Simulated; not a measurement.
## Step by step: formation energy of CaF2 (distorted fluorite, R-3m) from the elements

Consider the formation energy of CaF2 (distorted fluorite, R-3m) from the elements. Reaction: Ca (fcc) + F2 (gas) → CaF2 (distorted fluorite). A negative value means that the right-hand side lies lower. The value is per atom of the solid.

CaF2 (distorted fluorite, R-3m), 9 atoms in the cell, strained: lattice held at the given values. Conventional cell: a = b = 3.840 Å, c = 9.509 Å, α = β = 90.00°, γ = 120.00°.

The program with PAW potentials; structures come from PBE relaxations, nuclei static, no net charge. The program runs with its default PAW set. A dispersion term (D3(BJ), or D4 for r2SCAN) was computed beside these levels and is taken off wherever the name lacks it.

Total energies of the cells in eV, at zero smearing width. They compare only within one column; the weights balance every element.

```tsv
cell	atoms	weight	PBE
CaF2 (distorted fluorite)	9	+1	-10319.39630
Ca (fcc)	1	−3	-1816.86108
F2 (gas)	2	−3	-1611.18697
```

PBE: (-10319.39630) − 3 × (-1816.86108) − 3 × (-1611.18697) = -35.252 eV; dividing by 9 atoms gives -3.92 eV/atom.

What follows from the PBE value: A formula unit of CaF2 has 3 atoms, so it forms with -3.9169 × 3 = -11.751 eV, or -1133.8 kJ/mol at 96.485 kJ/mol per eV.
